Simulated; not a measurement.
Step 2 of the relaxation of Si interstitial in 3C silicon carbide, charge +4: positions (Å) and forces (eV/Å). These are PBE, PAW (plane waves to 420 eV) values and carry that method's errors. 2×2×2 shifted k-points, no spin polarisation. The relaxation began from host sites, with small random moves. Other starts of this defect can end lower.

```
65
Lattice="8.7600 0.0000 0.0000 0.0000 0.0000 -8.7600 0.0000 8.7600 0.0000" Properties=species:S:1:pos:R:3:forces:R:3 pbc="T T T"
Si    -0.0058    -0.0208     0.0108   -0.2729    0.1185    0.3752
Si    -0.1497     2.1993    -2.1933   -1.3590   -0.1503    0.0063
Si     2.2009     2.1745     0.1577   -0.4865   -0.0838    1.4053
Si     2.2091    -0.1275    -2.1609   -0.1807   -2.7569   -0.4724
C      1.1198     3.2350    -1.1391    0.7378   -0.1607   -0.2397
C      1.1431     1.1120    -3.2787    0.3486    0.6983    1.2233
C      3.2546     1.0807    -1.0989   -0.4127    1.3781   -0.8288
C      3.2374     3.2792    -3.2611    0.1772   -0.6114    0.2354
Si    -0.0093     4.4092     0.0470   -0.7006    0.3022   -0.2358
Si    -0.0112     6.5636    -2.1960   -0.1968    0.2621    0.2921
Si     2.1843     6.5733     0.0143    0.2747   -0.2440    0.4589
Si     2.2048     4.5385    -2.1970   -0.6801    1.8403   -0.0464
C      1.0885     7.6435    -1.0521    0.0141    0.3124   -0.8753
C      1.0719     5.5169    -3.3174    0.4182   -0.6744    0.5173
C      3.2954     5.4776    -1.0693    0.0995    0.2388   -0.3145
C      3.2935     7.6354    -3.3165    0.2470    0.5872    0.7261
Si     0.0203    -0.0187    -4.3862   -1.1458   -0.6034   -0.7824
Si    -0.0128     2.1911    -6.5789   -0.2827    0.1839    0.3240
Si     2.1560     2.1722    -4.5042    0.5513    0.2830   -3.2421
Si     2.2049    -0.0097    -6.5590   -0.2492   -0.3487   -0.2880
C      1.0656     3.3371    -5.4941    0.3440   -1.1740    0.3856
C      1.0732     1.0837    -7.6292    0.3175   -0.0557   -0.4566
C      3.3126     1.0745    -5.5169   -0.2768    0.3607    1.1134
C      3.3000     3.2747    -7.6565   -0.0165    0.6047   -0.0406
Si    -0.0116     4.3910    -4.3938   -0.3072    0.6475   -0.1604
Si    -0.0045     6.5740    -6.5640   -0.2134   -0.0290   -0.1296
Si     2.1953     6.5745    -4.3884   -0.0864   -0.0626   -0.5277
Si     2.1790     4.3917    -6.5548    0.4098    0.2542   -0.4945
C      1.1062     7.6656    -5.4785    0.1555    0.1857    0.2733
C      1.0955     5.4678    -7.6699    0.3292    0.0593    0.1234
C      3.2769     5.4717    -5.4733    0.1910   -0.2276    0.2292
C      3.2786     7.6673    -7.6660    0.1189    0.1980   -0.2553
Si     4.4126    -0.0291     0.0030    0.3405   -0.4210    1.2450
Si     4.5117     2.1861    -2.1659    2.8288   -0.0748   -0.3025
Si     6.5746     2.1945     0.0189    0.2357   -0.0308    0.0623
Si     6.5649    -0.0216    -2.1965    0.2283   -0.1714    0.2223
C      5.5212     3.3281    -1.0787   -0.7892   -0.9024   -0.1686
C      5.4817     1.0488    -3.3138    0.1361    1.2376    0.7452
C      7.6583     1.0797    -1.0879   -0.0721    0.0587   -0.0965
C      7.6610     3.3190    -3.2986   -0.1788   -0.6125   -0.0545
Si     4.4055     4.4000     0.0064   -0.1652   -0.0343    0.4744
Si     4.4056     6.5659    -2.1920   -0.1229   -0.1140   -0.0198
Si     6.5754     6.5706     0.0132   -0.0359    0.0116    0.1463
Si     6.5781     4.3883    -2.1851    0.2288    0.5914   -0.2095
C      5.4653     7.6651    -1.0818    0.2044    0.0000   -0.6075
C      5.4889     5.4641    -3.2824   -0.3288   -0.1101    0.0122
C      7.6656     5.4788    -1.0963    0.3877   -0.3364    0.0386
C      7.6734     7.6660    -3.2828    0.2550    0.2755    0.1056
Si     4.4304    -0.0189    -4.3852   -0.9559   -0.3206   -0.6549
Si     4.3841     2.1864    -6.5778    0.4477   -0.0521   -0.0425
Si     6.5739     2.1919    -4.4134   -0.0425    0.0000    0.2451
Si     6.5771    -0.0085    -6.5678    0.0590   -0.0806   -0.0851
C      5.4616     3.2855    -5.4799    0.2277   -0.3796   -0.0567
C      5.4856     1.1021    -7.6725   -0.3448   -0.0283   -0.1546
C      7.6737     1.0987    -5.4699    0.3777    0.0226    0.1967
C      7.6690     3.2940    -7.6622    0.1608   -0.3138   -0.2535
Si     4.4240     4.3871    -4.4207   -0.0043    0.9594   -0.1243
Si     4.3900     6.5759    -6.5662    0.0356   -0.0502   -0.0445
Si     6.5798     6.5721    -4.3891    0.0035   -0.0728   -0.2121
Si     6.5734     4.3920    -6.5779   -0.1436    0.2482    0.1322
C      5.4939     7.6601    -5.4851   -0.1746    0.0531    0.2291
C      5.4808     5.4905    -7.6561   -0.1479   -0.2926   -0.1925
C      7.6525     5.4861    -5.4907    0.3181   -0.2723    0.3482
C      7.6569     7.6576    -7.6557    0.3047    0.2059   -0.2027
Si     2.2273     2.2053    -2.2112   -1.1409   -0.3251    0.9803
```

The cell's energy here lies 0.87 eV above the relaxed end, reached after 5 steps.
